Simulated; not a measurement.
# P: point defects

Base system: a 24-atom supercell of P in the black-P type structure (space group Cmce, No. 64; layered, stacked along the Cartesian y axis) at its relaxed geometry.

```yaml
crystal:
  lattice:
    - [4.98366, -5.09748, 0.00000]
    - [4.98366, 5.09748, 0.00000]
    - [0.00000, 0.00000, 8.32602]
  atoms:
    - { symbol: P, position: [0.56027, 0.77307, 0.03590] }
    - { symbol: P, position: [0.56027, 0.77307, 0.53590] }
    - { symbol: P, position: [0.89360, 0.10640, 0.03590] }
    - { symbol: P, position: [0.89360, 0.10640, 0.53590] }
    - { symbol: P, position: [0.22693, 0.43973, 0.03590] }
    - { symbol: P, position: [0.22693, 0.43973, 0.53590] }
    - { symbol: P, position: [0.77307, 0.56027, 0.46410] }
    - { symbol: P, position: [0.77307, 0.56027, 0.96410] }
    - { symbol: P, position: [0.10640, 0.89360, 0.46410] }
    - { symbol: P, position: [0.10640, 0.89360, 0.96410] }
    - { symbol: P, position: [0.43973, 0.22693, 0.46410] }
    - { symbol: P, position: [0.43973, 0.22693, 0.96410] }
    - { symbol: P, position: [0.06027, 0.27307, 0.21410] }
    - { symbol: P, position: [0.06027, 0.27307, 0.71410] }
    - { symbol: P, position: [0.39360, 0.60640, 0.21410] }
    - { symbol: P, position: [0.39360, 0.60640, 0.71410] }
    - { symbol: P, position: [0.72693, 0.93973, 0.21410] }
    - { symbol: P, position: [0.72693, 0.93973, 0.71410] }
    - { symbol: P, position: [0.27307, 0.06027, 0.28590] }
    - { symbol: P, position: [0.27307, 0.06027, 0.78590] }
    - { symbol: P, position: [0.60640, 0.39360, 0.28590] }
    - { symbol: P, position: [0.60640, 0.39360, 0.78590] }
    - { symbol: P, position: [0.93973, 0.72693, 0.28590] }
    - { symbol: P, position: [0.93973, 0.72693, 0.78590] }
```

One neutral defect a cell, atoms relaxed at fixed cell.

Calculations: plane-wave PAW DFT at the PBE-D3(BJ) level (unnamed code 420 eV), no SOC.

```tsv
variant	pressure	largest displacement of a host atom from its site in the perfect cell
perfect supercell	0.0 GPa	–
P interstitial (started 1.90 Å from the nearest host atom), symmetric start	1.0 GPa	0.52 Å
P interstitial (started 2.01 Å from the nearest host atom)	0.8 GPa	1.15 Å
H interstitial (started 2.01 Å from the nearest host atom), symmetric start	-0.1 GPa	0.17 Å
Li interstitial (started 1.90 Å from the nearest host atom), symmetric start	1.1 GPa	0.46 Å
Cu on a P site	-0.6 GPa	0.17 Å
```

In so small a cell the defect repeats every few ångströms: this is an ordered compound, not a dilute defect. Defects with a symmetric start kept the site's symmetry and may sit on a saddle; the others started slightly shaken. All final runs are without spin polarisation.
